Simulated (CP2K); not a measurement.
**CP2K run on C (P1, 4 atoms in the cell): self-consistent single point**

Method: CP2K with LDA (Pade form), GPW, DZVP-MOLOPT-SR-GTH basis, GTH-PADE potentials (GTH_POTENTIALS).

Input as run:

```
&GLOBAL
  PROJECT run
  RUN_TYPE ENERGY_FORCE
  PRINT_LEVEL LOW
&END GLOBAL
&FORCE_EVAL
  METHOD Quickstep
  STRESS_TENSOR ANALYTICAL
  &DFT
    BASIS_SET_FILE_NAME BASIS_MOLOPT
    POTENTIAL_FILE_NAME GTH_POTENTIALS
    &QS
      METHOD GPW
      EPS_DEFAULT 1E-10
    &END QS
    &MGRID
      CUTOFF 400
      REL_CUTOFF 40
      NGRIDS 5
    &END MGRID
    &SCF
      SCF_GUESS ATOMIC
      EPS_SCF 1E-7
      MAX_SCF 100
      ADDED_MOS 4
      &DIAGONALIZATION
        ALGORITHM STANDARD
      &END DIAGONALIZATION
      &MIXING
        METHOD BROYDEN_MIXING
        ALPHA 0.2
        NBUFFER 8
        BETA 1.5
      &END MIXING
      &SMEAR ON
        METHOD GAUSSIAN
        SIGMA [eV] 0.05
      &END SMEAR
    &END SCF
    &KPOINTS
      SCHEME MACDONALD 13 13 4 0.03846153846 0.03846153846 0
    &END KPOINTS
    &XC
      &XC_FUNCTIONAL PADE
      &END XC_FUNCTIONAL
    &END XC
    &PRINT
      &MO
        EIGENVALUES T
        OCCUPATION_NUMBERS T
        NDIGITS 8
        FILENAME mo
        &EACH
          QS_SCF 0
        &END EACH
        ADD_LAST NUMERIC
      &END MO
      &MULLIKEN OFF
      &END MULLIKEN
    &END PRINT
  &END DFT
  &SUBSYS
    &CELL
      A 2.46729000 0.00000000 0.00000000
      B -1.23364500 2.13673600 0.00000000
      C 0.00000000 0.00000000 7.80307000
      PERIODIC XYZ
    &END CELL
    &COORD
      SCALED
      C        0.01274700     0.01002000     0.25052900
      C       -0.00822400    -0.01039300     0.74904200
      C        0.32420100     0.66539100     0.25272500
      C        0.67127500     0.33498200     0.74770300
    &END COORD
    &KIND C
      BASIS_SET DZVP-MOLOPT-SR-GTH-q4
      POTENTIAL GTH-PADE-q4
    &END KIND
  &END SUBSYS
  &PRINT
    &FORCES ON
    &END FORCES
    &STRESS_TENSOR ON
    &END STRESS_TENSOR
  &END PRINT
&END FORCE_EVAL
```

The program printed (abridged):

```
 GLOBAL| Method name                                                        CP2K
 GLOBAL| Project name                                                        run
 GLOBAL| Run type                                                   ENERGY_FORCE

 TOTAL NUMBERS AND MAXIMUM NUMBERS

  Total number of            - Atomic kinds:                                   1
                             - Atoms:                                          4
                             - Shell sets:                                     4
                             - Shells:                                        20
                             - Primitive Cartesian functions:                 20
                             - Cartesian basis functions:                     56
                             - Spherical basis functions:                     52

  Maximum angular momentum of- Orbital basis functions:                        2
                             - Local part of the GTH pseudopotential:          2
                             - Non-local part of the GTH pseudopotential:      0

 SCF PARAMETERS         Density guess:                                    ATOMIC
                        max_scf:                                             100
                        max_diis:                                              4
                        eps_scf:                                        1.00E-07
                        eps_diis:                                       1.00E-01
                        eps_eigval:                                     1.00E-05
                        level_shift [a.u.]:                             0.000000
                        added MOs                                         4    0
                        Mixing method:                            BROYDEN_MIXING
                                                charge density mixing in g-space
                        Smear method:                                   GAUSSIAN
                        Smearing width (sigma) [a.u.]:                  1.84E-03
                        Accuracy threshold:                             1.00E-10
                        No outer SCF

 Extrapolation method: initial_guess

 Number of electrons:                                                         16
 Number of occupied orbitals:                                                  8
 Number of molecular orbitals:                                                12

 Number of orbital functions:                                                 52
 Number of independent orbital functions:                                     52

 SCF WAVEFUNCTION OPTIMIZATION

  Step     Update method      Time    Convergence         Total energy    Change
     1 NoMix/Diag. 0.20E+00      -     0.95129388       -22.6319652043 -2.26E+01
     2 Broy./Diag. 0.20E+00      -     0.00407451       -21.9807864719  6.51E-01
     3 Broy./Diag. 0.20E+00      -     0.02142637       -22.5583043966 -5.78E-01
     4 Broy./Diag. 0.20E+00      -     0.00042800       -22.8100604590 -2.52E-01
     5 Broy./Diag. 0.20E+00      -     0.00189581       -22.8058261885  4.23E-03
     6 Broy./Diag. 0.20E+00      -     0.00018133       -22.8236308694 -1.78E-02
     7 Broy./Diag. 0.20E+00      -     0.00074557       -22.8297022070 -6.07E-03
   [... 12 lines left out ...]
    20 Broy./Diag. 0.20E+00      -     0.00000059       -22.8372283414 -1.19E-06
    21 Broy./Diag. 0.20E+00      -     0.00000064       -22.8372295513 -1.21E-06
    22 Broy./Diag. 0.20E+00      -     0.00000018       -22.8372297615 -2.10E-07
    23 Broy./Diag. 0.20E+00      -     0.00000028       -22.8372285971  1.16E-06
    24 Broy./Diag. 0.20E+00      -     0.00000002       -22.8372284612  1.36E-07

  *** SCF run converged in    24 steps ***

  Electronic density on regular grids:        -15.9999999993        0.0000000007
  Core density on regular grids:               15.9999999985       -0.0000000015
  Total charge density on r-space grids:       -0.0000000008
  Total charge density g-space grids:          -0.0000000008

  Overlap energy of the core charge distribution:               0.00000201223298
  Self energy of the core charge distribution:                -51.75599398942438
  Core Hamiltonian energy:                                     16.44912510006687
  Hartree energy:                                              19.39361893697969
  Exchange-correlation energy:                                 -6.92398052103120
  Smearing free energy correction:                             -0.00000000000000
  Fermi energy:                                                 0.14578019421051

  Total energy:                                               -22.83722846117605
  Total energy (extrapolated to sigma->0):                    -22.83722846117605

 ENERGY| Total FORCE_EVAL ( QS ) energy [hartree]            -22.837228817769240

 FORCES| Atomic forces [hartree/bohr]
 FORCES|   Atom     x               y               z               |f|
 FORCES|      1 -3.94246540E-02 -2.24452632E-02  5.73487025E-03   4.57272557E-02
 FORCES|      2  1.68603682E-02  2.64096546E-02 -3.51857596E-03   3.15297043E-02
 FORCES|      3  3.94172709E-02  2.24068817E-02 -5.73198294E-03   4.57016982E-02
 FORCES|      4 -1.68579876E-02 -2.63611177E-02  3.53373864E-03   3.14894836E-02
 FORCES| Sum    -5.00247565E-06  1.01554347E-05  1.80500019E-05
 FORCES| Total atomic force                                       2.13063414E-05

 STRESS| Analytical stress tensor [bar]
 STRESS|                        x                   y                   z
 STRESS|      x       -1.00921845738E+05  -2.39014448615E+04   1.71600653513E+03
 STRESS|      y       -2.39014448615E+04  -6.70968242948E+04   1.33002608912E+03
 STRESS|      z        1.71600653513E+03   1.33002608912E+03  -1.61229177763E+04
 STRESS| 1/3 Trace                                            -6.13805292696E+04
```

The run converged in 24 iterations.

The starting cell comes from a database of computed structures (which also holds hypothetical and non-ambient phases and stackings), without a prior relaxation at this level. Its atoms were displaced at random from the sites of space group no. 194. Values carry the incompleteness of an atom-centred basis. With a pressure of about -6 GPa the cell is away from its equilibrium volume at this level. Forces in this geometry exceed 1 eV/Å.

Cost on one core of a shared machine: roughly 4 min.
